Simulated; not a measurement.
A structure of diamond-type C, (110) cell, strained to BN -3.0% (held in plane at the lattice of BN strained by -3 %) off equilibrium:

```yaml
crystal:
  lattice:
    - [2.48615, 0.00000, 0.00000]
    - [0.00000, 3.51596, 0.00000]
    - [0.00000, 0.00000, 2.54485]
  atoms:
    - { symbol: C, position: [0.00000, 0.00000, 0.00000] }
    - { symbol: C, position: [0.50000, 0.25000, 0.00000] }
    - { symbol: C, position: [0.50000, 0.50000, 0.50000] }
    - { symbol: C, position: [0.00000, 0.75000, 0.50000] }
```

Method: PBE (plane waves to 420 eV, PAW). No spin–orbit coupling. Its k-point mesh 12×9×12, Fermi–Dirac width 0.01 eV.

Task: What forces act on the atoms (eV/Å, in the order given), and what is the pressure?

Result: 
```tsv
atom	Fx	Fy	Fz
C1	0.000	-0.097	0.000
C2	0.000	0.097	0.000
C3	0.000	-0.097	0.000
C4	0.000	0.097	0.000
```

Pressure: 10.99 GPa.
